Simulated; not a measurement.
## TcAgO4 (I4₁/a, No. 88; start COD 2013356): bulk modulus by level of theory

No measured value is used here.

```tsv
level (code)	value (GPa)	cell (Å³/atom)
LDA	71.3	12.23
PBEsol	49.4	13.13
r²SCAN	?	13.52
```

Q: Fill in the missing entries.

A: 
- r²SCAN, value (GPa): 50.0

LDA, PBEsol, r²SCAN: the bulk modulus is −V dP/dV from two relaxed cells at ±2 % in volume. LDA, PBEsol, r²SCAN: the relaxation could not lower the start's symmetry, so the cell can be a saddle point above a distorted one. Each level is taken at its own relaxed cell. Cutoffs differ between the levels. The program's density-functional and Hartree–Fock values are scalar-relativistic unless marked +SOC, with PAW data made under PBE.
